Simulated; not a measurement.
The reference is GeTe (space group R3m, No. 160; a = 4.187 Å, c = 11.060 Å (hexagonal axes); layered).

Calculations: r2SCAN (PAW; 500 eV plane waves; spin-orbit coupling left out).

One change was made to it. Results:

| quantity | base | after |
|---|---|---|
| density | 5.94 g/cm³ | 8.52 g/cm³ |
| shortest interatomic distance | 2.815 Å | 2.693 Å |

Task: What was done to the base?
(A) pressure 15 GPa
(B) pressure 30 GPa
(C) pressure 100 GPa

Result: B, pressure 30 GPa. For comparison, the density in the other runs: pressure 100 GPa gives 10.96 g/cm³; pressure 15 GPa gives 7.61 g/cm³.

The mesh was chosen for an insulator and is coarse for the gapless case. Load acts through the strain it causes; cell and atoms are relaxed under it. Whether these cells are dynamically stable was not tested. Competing high-pressure phases were not computed. The final runs are not spin-polarised. Along this pressure series the structure jumps between pressure 7 GPa and pressure 15 GPa; cells beyond that are another form of it. No dispersion term is included, though the crystal is made of layers, chains or molecules, so its spacings can come out too wide.
